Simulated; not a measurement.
Consider the surface energy of the Si(100) slab in its 2×1 reconstruction, with one buckled dimer per cell on each face, the mean of its two faces. Reaction: 16 Si (diamond) → cell A.

Cell A: a slab of Si (diamond, Fd-3m) cut along (100), 16 atoms, rectangular cell of 3.87 × 7.74 Å (29.9 Å²), symmetry Pm within 0.02 Å, 9.6 Å thick under 16 Å of vacuum, in-plane vectors held at the crystal's; planes from bottom to top: Si × 2 | Si2 × 6 | Si × 2; the inner atom of each buckled dimer is bound to 3 Si at 2.30–2.32 Å; spin state with PBE: run without spin, k-point mesh 6×3×1.
```yaml
crystal:
  lattice:
    - [3.86767, 0.00000, 0.00000]
    - [0.00000, 7.73533, 0.00000]
    - [0.00000, 0.00000, 25.84182]
  atoms:
    - { symbol: Si, position: [0.00000, 0.07113, 0.68324] }
    - { symbol: Si, position: [0.00000, 0.35567, 0.65800] }
    - { symbol: Si, position: [0.50000, 0.02336, 0.63130] }
    - { symbol: Si, position: [0.50000, 0.49942, 0.63369] }
    - { symbol: Si, position: [0.50000, 0.26018, 0.57348] }
    - { symbol: Si, position: [0.50000, 0.75807, 0.58383] }
    - { symbol: Si, position: [0.00000, 0.26886, 0.52243] }
    - { symbol: Si, position: [0.00000, 0.75348, 0.53030] }
    - { symbol: Si, position: [0.00000, 0.51770, 0.46970] }
    - { symbol: Si, position: [0.00000, 0.00498, 0.47825] }
    - { symbol: Si, position: [0.50000, 0.52011, 0.41596] }
    - { symbol: Si, position: [0.50000, 0.99821, 0.42691] }
    - { symbol: Si, position: [0.50000, 0.77572, 0.36473] }
    - { symbol: Si, position: [0.50000, 0.25019, 0.37093] }
    - { symbol: Si, position: [0.00000, 0.83178, 0.31368] }
    - { symbol: Si, position: [0.00000, 0.11115, 0.34358] }
```

Reference: Si (diamond, Fd-3m), 4 atoms in the cell, the relaxed perfect crystal repeated, atoms not moved again, k-point mesh 6×3×8 on the run's own vectors.

All numbers come from an electronic-structure code, plane waves with PAW, its PAW set soft_1, cutoff 420 eV, 500 eV for r2SCAN. The structures are at rest with PBE, within the held lattices; other levels are single points on them. HSE06 runs on coarser k-point meshes, mended by the PBE difference between the two meshes. Neutral cells; Fermi-Dirac smearing of at most 0.05 eV in the solids, energies taken to zero width. The lattices are those relaxed with PBE, so at other levels the solids can be strained, which adds to the spread. Larger cells are relaxed on a coarser mesh till forces fall under 0.03 eV/Å, which some starts already meet. A dispersion term (D3(BJ), or D4 for r2SCAN) was computed beside these levels and is taken off wherever the name lacks it. Space groups of crystals are read within 0.01 Å. Nuclei at rest; no vibrational terms. No structure search was made; lower ones may exist. Values are for these cell sizes. Cell A has symmetry Pm within 0.02 Å and got no random move, so less symmetric positions, which may lie lower, weren't tried.

**Question.** Estimate the value that r2SCAN returns for this input.

**Answer.** 1.47 J/m², for 16 Si (diamond) → cell A.

**Question.** List the value at the remaining levels and say how far they part.

**Answer.** 
| Functional | value (J/m²) | less r2SCAN |
|---|---|---|
| PBE | 1.28 | -0.19 |
| HSE06 | 1.45 | -0.02 |

The levels shown span 0.19 J/m², from PBE (1.28) to r2SCAN (1.47).
